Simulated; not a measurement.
The boundary is mirror-built; no search for the lowest one was made. The periodic cell holds two different boundaries, at fractional heights 0.024 and 0.524; the junction is the one at 0.524, with a lead in the crystal on each side.

System: mirror twin boundary on (101) in Os (P6_3/mmc), close pairs merged, in-plane lattice of the filed cell; relaxed on a coarser mesh with the in-plane cell held.

```yaml
crystal:
  lattice:
    - [2.74613, 0.00000, 0.00000]
    - [-1.37306, 4.93689, 0.00000]
    - [0.00000, 0.00000, 41.36524]
  atoms:
    - { symbol: Os, position: [0.10915, 0.80161, 0.02399] }
    - { symbol: Os, position: [0.43145, 0.44623, 0.06185] }
    - { symbol: Os, position: [0.70242, 0.98815, 0.07256] }
    - { symbol: Os, position: [0.04466, 0.67263, 0.11318] }
    - { symbol: Os, position: [0.31727, 0.21786, 0.12242] }
    - { symbol: Os, position: [0.66290, 0.90912, 0.16431] }
    - { symbol: Os, position: [0.93111, 0.44553, 0.17276] }
    - { symbol: Os, position: [0.27732, 0.13795, 0.21499] }
    - { symbol: Os, position: [0.54714, 0.67759, 0.22342] }
    - { symbol: Os, position: [0.89335, 0.37001, 0.26564] }
    - { symbol: Os, position: [0.16317, 0.90965, 0.27407] }
    - { symbol: Os, position: [0.50937, 0.60207, 0.31629] }
    - { symbol: Os, position: [0.77920, 0.14171, 0.32472] }
    - { symbol: Os, position: [0.12540, 0.83412, 0.36695] }
    - { symbol: Os, position: [0.39384, 0.37100, 0.37545] }
    - { symbol: Os, position: [0.74080, 0.06491, 0.41796] }
    - { symbol: Os, position: [0.00980, 0.60291, 0.42583] }
    - { symbol: Os, position: [0.35584, 0.29500, 0.46766] }
    - { symbol: Os, position: [0.62089, 0.82509, 0.47740] }
    - { symbol: Os, position: [0.97418, 0.53169, 0.52399] }
    - { symbol: Os, position: [0.24362, 0.07055, 0.52399] }
    - { symbol: Os, position: [0.62089, 0.82509, 0.57058] }
    - { symbol: Os, position: [0.35584, 0.29500, 0.58032] }
    - { symbol: Os, position: [0.00980, 0.60291, 0.62216] }
    - { symbol: Os, position: [0.74080, 0.06491, 0.63003] }
    - { symbol: Os, position: [0.39384, 0.37100, 0.67253] }
    - { symbol: Os, position: [0.12540, 0.83412, 0.68104] }
    - { symbol: Os, position: [0.77920, 0.14171, 0.72326] }
    - { symbol: Os, position: [0.50937, 0.60207, 0.73169] }
    - { symbol: Os, position: [0.16317, 0.90965, 0.77391] }
    - { symbol: Os, position: [0.89335, 0.37001, 0.78234] }
    - { symbol: Os, position: [0.54714, 0.67759, 0.82457] }
    - { symbol: Os, position: [0.27732, 0.13795, 0.83300] }
    - { symbol: Os, position: [0.93111, 0.44553, 0.87522] }
    - { symbol: Os, position: [0.66290, 0.90912, 0.88367] }
    - { symbol: Os, position: [0.31727, 0.21786, 0.92556] }
    - { symbol: Os, position: [0.04466, 0.67263, 0.93480] }
    - { symbol: Os, position: [0.70242, 0.98815, 0.97542] }
    - { symbol: Os, position: [0.43145, 0.44623, 0.98614] }
```

Contact (Sharvin) terms of both leads are taken out of the resistance.

Values are means of three energies within 0.05 eV of the Fermi level, on a potential converged at a Fermi-Dirac width of 0.05 eV. Resistances leave out the leads' Sharvin resistance. Spin-orbit coupling is left out.

Problem. Estimate the specific resistance of the junction and the share of channels that pass that PBE returns for this system.

Solution. AR = 0.33 × 10⁻¹⁵ Ω m²; 69 % of the channels of the narrower lead pass.
